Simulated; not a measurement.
A computed series for LiNbO3: point defects

The parent structure is a 10-atom supercell of LiNbO3 (space group R3c, No. 161) at its relaxed geometry.

```
LiNbO3
1.0
    5.18987     0.00000     0.00000
   -2.59493     4.49456     0.00000
    0.00000    -2.99637     4.67214
Li Nb O
2 2 6
Direct
  0.70264   0.40527   0.10791
  0.20264   0.40527   0.60791
  0.98381   0.96763   0.95144
  0.48381   0.96763   0.45144
  0.62624   0.50010   0.76326
  0.87386   0.13702   0.76326
  0.26316   0.88940   0.76326
  0.76316   0.13702   0.26326
  0.37386   0.50010   0.26326
  0.12624   0.88940   0.26326
```

One neutral defect a cell, atoms relaxed at fixed cell.

All numbers come from Kohn–Sham DFT with the PBE functional, run with PAW and 420 eV plane waves, no spin-orbit coupling, earlier PAW set.

Before the change:

* **Pressure**: 0.0 GPa

**Question.** The aim is a pressure between -8.1 GPa and -7.2 GPa. Which of these changes reaches it?
(A) Zr on a Nb site
(B) H interstitial (started 1.75 Å from the nearest host atom)
(C) Nb vacancy
(D) Cu on a Nb site

**Answer.** D, Cu on a Nb site. It gives -7.6 GPa; Nb vacancy gives 6.7 GPa; H interstitial (started 1.75 Å from the nearest host atom) gives 1.5 GPa; Zr on a Nb site gives 4.6 GPa. Changes not listed may reach it too

The cell is small, so the values are those of an ordered compound at a high defect concentration; dilute-limit values will differ. A case with no gap was solved on a k-mesh chosen for an insulator, which is coarse for it. Starting moments died away, wholly or in part, for Cu on a Nb site; another magnetic solution may exist. No Hubbard U is applied and the magnetic state is the run's own (Li2NbCuO6 without a net moment); other magnetic orders, which need larger cells, were not tried and can change the gap.
